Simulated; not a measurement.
Band edges of zincblende GaAs (F-43m) under biaxial stress in the (111) plane

Cell and atoms are relaxed with PBEsol to each stress (compression positive); bands and masses by PBE with spin-orbit coupling, rigid bands (plane waves, PAW). Strains are changes of length against the unloaded cell.

```cif
data_AsGa
_chemical_formula_sum 'Ga1 As1'
_space_group_name_H-M_alt 'P 1'
_space_group_IT_number 1
_cell_length_a 4.00125
_cell_length_b 4.00125
_cell_length_c 4.00125
_cell_angle_alpha 60.000
_cell_angle_beta 60.000
_cell_angle_gamma 60.000
loop_
_space_group_symop_operation_xyz
  'x, y, z'
loop_
_atom_site_label
_atom_site_type_symbol
_atom_site_fract_x
_atom_site_fract_y
_atom_site_fract_z
_atom_site_occupancy
Ga1 Ga 0.00000 0.00000 0.00000 1
As1 As 0.25000 0.25000 0.25000 1
```

| stress (GPa) | strain [111] (%) | strain [1−10] (%) | gap (eV) | mean mₑ* |
|---|---|---|---|---|
| -1.20 | -0.35 | 0.78 | 0.267 | - |
| 0 | 0 | 0 | 0.389 | 0.035 |
| 1.20 | 0.34 | -0.73 | 0.441 | 0.040 |
| 2.40 | 0.66 | -1.41 | 0.480 | 0.044 |
| 3.60 | 0.98 | -2.06 | 0.505 | 0.047 |

[111] is the normal of the loaded plane; [11−2] strains as [1−10]. Masses are conductivity masses at 300 K in electron masses, harmonic means over x, y and z.

Problem. From the two loads next to zero, find the biaxial modulus and the ratio of out-of-plane to in-plane strain.

Solution. Between -1.20 and 1.20 GPa the strain along [1−10] changes by -1.51 % and that along [111] by 0.69 %. The modulus is 2.40/0.0151 = 159 GPa and the ratio of the strains -0.46 (PBEsol, atoms relaxed).

Problem. How fast does the gap move on either side of zero load?

Solution. Under tension, (0.267 − 0.389) eV over -1.20 GPa = 102 meV/GPa, or about -16 eV per unit strain; under compression, (0.441 − 0.389) eV over 1.20 GPa = 43 meV/GPa, or about -7.1 eV per unit strain. The two slopes part by 59 meV/GPa; gaps are resolved to about 0.01 eV, which allows 17 meV/GPa, so they differ.

Masses are those of dilute carriers in rigid bands with one relaxation time, without polarons. Third decimals of gaps are kept for the arithmetic. Every relaxation keeps the zincblende phase (space group R3m under this load), so a transition, a distortion that breaks the symmetry or fracture can't show.
